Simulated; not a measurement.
The parent structure is LiTaO$_{3}$ (space group R3c, No. 161; a = 5.137 Å, c = 13.801 Å (hexagonal axes)).

The values are results of r2SCAN (PAW; 500 eV plane waves; no SOC), not measurements.

Base values:

Volume per atom: 10.51 Å³
c/a ratio: 2.687

Perturbation: a negative pressure, −1 GPa.

### Question
Predict the new volume per atom.

### Answer
The volume per atom goes up by 0.08 Å³ (10.51 Å³ → 10.59 Å³).

### Question
How does this affect the c/a ratio?

### Answer
The c/a ratio drops by 0.0033 (2.687 → 2.683).

Load acts through the strain it causes; cell and atoms are relaxed under it. No phonon test of stability was made.
